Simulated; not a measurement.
Input:

End structure of the (110) surface of chalcopyrite CuGaSe2 in its 1x1 cell (cut with top plane Cu + Ga + 2 Se, bottom plane Cu + Ga + 2 Se), atoms of the outermost plane spread over 0.05 Å in height in the ideal cut (in the relaxation 2 Cu–Ga contacts shortened; like top atoms buckled by 0.3 Å):

```yaml
crystal:
  lattice:
    - [6.91453, 0.00000, 0.00000]
    - [2.26535, 6.53291, 0.00000]
    - [0.00000, 0.00000, 28.50000]
  atoms:
    - { symbol: Se, position: [0.12296, 0.12249, 0.28857] }
    - { symbol: Cu, position: [0.47710, 0.95708, 0.30889] }
    - { symbol: Ga, position: [0.94790, 0.47876, 0.30957] }
    - { symbol: Se, position: [0.62187, 0.62964, 0.27717] }
    - { symbol: Se, position: [0.62762, 0.13949, 0.36004] }
    - { symbol: Cu, position: [0.53471, 0.51791, 0.35165] }
    - { symbol: Ga, position: [0.00564, 0.99699, 0.35945] }
    - { symbol: Se, position: [0.14922, 0.62043, 0.36019] }
    - { symbol: Se, position: [0.63245, 0.62975, 0.42814] }
    - { symbol: Cu, position: [0.00599, 0.50114, 0.42794] }
    - { symbol: Ga, position: [0.50273, 0.00891, 0.43054] }
    - { symbol: Se, position: [0.12464, 0.12938, 0.43088] }
    - { symbol: Se, position: [0.12749, 0.63022, 0.49801] }
    - { symbol: Cu, position: [0.00153, 0.00153, 0.50000] }
    - { symbol: Ga, position: [0.50596, 0.50596, 0.50000] }
    - { symbol: Se, position: [0.63022, 0.12749, 0.50199] }
    - { symbol: Se, position: [0.12938, 0.12464, 0.56912] }
    - { symbol: Cu, position: [0.50114, 0.00599, 0.57206] }
    - { symbol: Ga, position: [0.00891, 0.50273, 0.56946] }
    - { symbol: Se, position: [0.62975, 0.63245, 0.57186] }
    - { symbol: Se, position: [0.62043, 0.14922, 0.63981] }
    - { symbol: Cu, position: [0.51791, 0.53471, 0.64835] }
    - { symbol: Ga, position: [0.99699, 0.00564, 0.64055] }
    - { symbol: Se, position: [0.13949, 0.62762, 0.63996] }
    - { symbol: Se, position: [0.62964, 0.62187, 0.72283] }
    - { symbol: Cu, position: [0.95708, 0.47710, 0.69111] }
    - { symbol: Ga, position: [0.47876, 0.94790, 0.69043] }
    - { symbol: Se, position: [0.12249, 0.12296, 0.71143] }
```

Model: 28-atom slab, Cu7Ga7Se14, 12.1 Å thick at the start, 4x4x1 mesh, Fermi-Dirac 0.025 eV, dipole correction, all atoms relaxed; start symmetry kept, larger cells not searched; no spin, no spin-orbit, no U.

**Question.** Estimate the gap of the slab on its k-mesh that PBE returns for this input.

**Answer.** 0.70 eV

**Question.** What is the computed surface energy (mean of both faces) (PBE)?

**Answer.** 20 meV/Å^2

**Question.** Estimate the highest filled level below the top vacuum level that PBE returns for this input.

**Answer.** 5.05 eV
